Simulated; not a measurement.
MnP-type NiSi (1 0 0) on silicon (0 0 1), P on 3 of 6 substrate sites at each interface (film strained to the substrate, faces as cut)

A periodic stack without vacuum, MnP-type NiSi (1 0 0) on silicon (0 0 1), P on 3 of 6 substrate sites at each interface (film strained to the substrate, faces as cut): substrate slab Si66P6, film Ni40Si30, surface cells [[0, -1], [6, 2]] and [[0, -1], [5, -1]], film strained by -2.6 and -2.4 %, faces Si/Si and Ni/Ni as cut (like faces can put a slab off its formula).

The start was prepared with a machine-learned potential, and the result is one local minimum, with the in-plane cell held and forces under 0.04 eV/Å; the film can end far from its bulk form.

The numbers are results of PBE (plane waves to 420 eV, PAW), not measurements. Spin–orbit coupling is left out; the runs are not spin-polarised; PBE gaps are too small against experiment. Its k-point mesh 5×2×1, Fermi–Dirac width 0.05 eV.

The interface area is 89.8 Å² and the period comes out as 25.30 Å. The gaps between the outermost planes at the two interfaces is 0.86 and 0.88 Å and the Ni–Si contacts across the interfaces within 1.22 times the sum of covalent radii comes out as 28, mean 2.40 Å. The Ni–P contacts across the interfaces within 1.22 times the sum of covalent radii is 14, mean 2.26 Å and the Si–Si contacts across the interfaces within 1.22 times the sum of covalent radii is 4, mean 2.61 Å. The P–Si contacts across the interfaces within 1.22 times the sum of covalent radii is 3, mean 2.47 Å, the hole barrier (PBE) comes out as 0.30 eV and the electron barrier (PBE) comes out as 0.30 eV.

```xyz
142
Lattice="5.4695 0.0002 -0.0936 5.4709 16.4095 0.0677 -0.9277 2.5389 25.3440" Properties=species:S:1:pos:R:3 pbc="T T T"
Si     5.2513    16.0909     1.8626
Si     2.5070     2.4324     1.9309
Si     5.1728     5.2331     1.4793
Si     2.5473     8.1231     1.7864
Si     5.1184    10.5500     1.8896
Si     8.0245    13.5397     1.8536
P      0.8855     1.3819     0.7528
P      3.7148     3.7346     0.5240
Si     5.7706     7.7699     0.8140
P      3.3520     9.8925     0.3718
Si     6.4184    12.1749     0.8430
Si     9.8508    14.2161     0.4687
Si     8.0354    16.1825     4.6580
Si     5.2948     2.5271     4.4007
Si     2.5362     5.2978     4.4557
Si     5.2668     7.9221     4.5131
Si     7.9785    10.7262     4.5663
Si     5.3069    13.4174     4.5688
Si     3.9164     1.0299     3.1512
Si     1.1202     3.9676     3.0906
Si     3.9438     6.6253     3.0179
Si     6.6409     9.3190     3.2104
Si     3.8637    12.0538     3.2571
Si     6.6889    14.8634     3.2689
Si     5.3429    16.1574     7.3094
Si     2.5956     2.5342     7.2321
Si     5.3070     5.2077     7.2073
Si     2.5813     7.9390     7.3137
Si     5.3142    10.6353     7.3071
Si     8.0736    13.4020     7.2896
Si     1.2004     1.1790     5.8957
Si     3.9141     3.8846     5.7959
Si     6.6723     6.5782     5.8496
Si     3.9294     9.3016     5.9194
Si     6.6499    12.0606     5.9678
Si     9.4291    14.7586     5.9050
Si     8.1277    16.1569     9.9538
Si     5.3661     2.4513     9.9072
Si     2.6113     5.2427    10.0188
Si     5.3555     7.9075    10.0761
Si     8.1051    10.6203    10.0018
Si     5.3869    13.3470    10.0044
Si     3.9940     1.1191     8.5182
Si     1.2385     3.8648     8.6539
Si     3.9901     6.5789     8.6438
Si     6.7085     9.2640     8.6582
Si     3.9687    11.9879     8.6966
Si     6.7207    14.7777     8.6536
Si     5.4847    16.0022    12.6330
Si     2.6773     2.4841    12.6848
Si     5.4297     5.0489    12.7086
Si     2.6743     7.9624    12.9144
Si     5.4709    10.6372    12.8798
Si     8.1803    13.3258    12.6541
Si     1.3344     1.0866    11.3069
Si     4.0073     3.8272    11.2814
Si     6.7781     6.5558    11.4320
Si     4.0262     9.3002    11.4908
Si     6.7451    11.9672    11.3817
Si     9.4834    14.7235    11.2416
P      8.1971    16.0870    14.9912
P      5.5473     1.9552    15.2661
Si     2.1919     5.6076    15.2064
P      5.2865     7.8319    15.3823
Si     7.3465    11.8392    15.0266
Si     4.9828    13.8827    15.6582
Si     4.1323     0.9800    13.7582
Si     1.2436     3.6150    14.2282
Si     4.0788     6.4109    14.0670
Si     6.7922     9.2723    14.3752
Si     4.1608    12.1321    14.1979
Si     6.7733    14.5769    14.0768
Ni     1.1078     4.0641    19.2760
Ni     1.0905     7.2189    19.3654
Ni     6.5549    10.4984    19.1910
Ni     6.5583    13.6116    19.1197
Ni     6.5891    17.0505    19.1612
Ni     1.8126     3.9376    16.6575
Ni     1.6570     7.2778    16.6658
Ni     7.2535    10.1831    16.5137
Ni     7.1553    13.7293    16.4843
Ni     7.2017    17.2001    16.6034
Ni     3.9134     2.5025    16.7148
Ni     3.7896     5.7707    16.7970
Ni     3.8185     8.7889    16.7120
Ni     3.7590    12.0559    16.5726
Ni     3.7238    15.4021    16.8492
Ni    10.0323    18.7823    19.3803
Ni     4.5405     5.6913    19.3534
Ni     4.5390     8.8582    19.4725
Ni     4.5495    12.0323    19.2258
Ni     4.5188    15.3542    19.2865
Si     3.3199     4.0601    18.3016
Si     3.1957     7.3312    18.3688
Si     3.2484    10.3927    18.2992
Si     3.2375    13.6463    18.2822
Si     8.8026    17.1893    18.2466
Si     0.5475     2.4015    17.6856
Si     0.4735     5.5797    17.5778
Si     5.8723     8.8313    17.6497
Si     5.9603    11.9431    17.3409
Si     5.9847    15.4455    17.5156
Ni     1.0694     3.7858    24.2707
Ni     1.2406     7.1783    24.5397
Ni     6.6602    10.6315    24.6636
Ni     6.6456    13.8591    24.4129
Ni     6.7756    16.6260    24.7033
Ni     1.8288     3.8448    21.8765
Ni     1.8502     7.2370    21.9419
Ni     7.3342    10.5584    22.0085
Ni     7.2901    13.6465    21.7905
Ni     7.3365    17.0314    21.6544
Ni     9.3699    18.6782    21.9448
Ni     3.8649     5.4946    22.0477
Ni     3.8927     8.9275    22.1017
Ni     3.8652    12.0698    22.0808
Ni     3.8724    15.3736    21.8589
Ni     4.6249    18.4632    24.7439
Ni     4.5168     5.4235    24.6245
Ni     4.6614     8.6747    24.6625
Ni     4.5271    12.2649    24.7953
Ni     4.5840    15.4705    24.3525
Si     3.2697     3.7464    23.6869
Si     3.3542     7.1503    23.6363
Si     3.3637    10.4431    23.9054
Si     3.3007    13.8211    23.5969
Si     8.6717    17.0531    23.4434
Si     5.1457     3.9652    20.9572
Si     5.1120     7.2255    21.0819
Si     5.1965    10.5101    21.0389
Si     5.0959    13.6554    20.9009
Si     5.1318    17.0448    20.9277
Si     6.1234    18.3983    23.0293
Si     0.6019     5.5898    22.9854
Si     6.1296     8.8831    22.9843
Si     5.9797    12.1461    22.9778
Si     6.1195    15.4010    22.7209
Si     7.8566    18.7517    20.1797
Si     2.4113     5.6018    20.3173
Si     2.3662     8.9108    20.3602
Si     7.9214    12.0478    20.1606
Si     7.8027    15.2998    20.0728
```
